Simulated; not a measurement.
Base system: PbS in the rock salt structure (space group Fm-3m, No. 225; a = 6.009 Å). Axes: x, y, z lie along the cube axes.

Computed with DFT with PBE, PAW potentials and a 420 eV plane-wave cutoff, scalar-relativistic without spin-orbit coupling.

Base values:

The smallest direct gap is 0.49 eV and the band gap is 0.49 eV.

The change: a pure shear with ε_xy = ε_yx = 0.0114, atoms relaxed at fixed cell.

Problem. Predict the new smallest direct gap.

Solution. The smallest direct gap shrinks by 0.02 eV (0.49 eV → 0.47 eV).

Problem. Estimate the effect on the band gap.

Solution. The band gap shrinks by 0.10 eV (0.49 eV → 0.39 eV).

With Pb present, leaving out spin-orbit coupling can change the band edges. The cells carry an imposed strain or load. Stability against distortions was not tested.
